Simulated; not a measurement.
The reference is BaAg$_{2}$GeS$_{4}$ (space group I-42m, No. 121; a = 6.7264 Å, c = 8.0504 Å). Axes: x, y, z lie along a, b, c of the conventional cell.

Level of theory: PBEsol (PAW; 420 eV plane waves; without spin-orbit coupling).

Modification: every lattice vector is stretched by 0.75 %, atoms relaxed at fixed cell.

Task: Predict the stress tensor and what it implies for the stiffness.

Result: Stress of the strained cell less that of the base (GPa, compression positive):
```
  -1.41    0.00    0.00
   0.00   -1.41    0.00
   0.00    0.00   -0.95
```

Then B = −ΔP/(ΔV/V₀) with ΔV/V₀ = 0.0227 gives secant stiffness values (nonlinear terms included at this strain): B (at held cell shape, above the free-shape value) ≈ 55 GPa.

Whether these cells are dynamically stable was not tested.
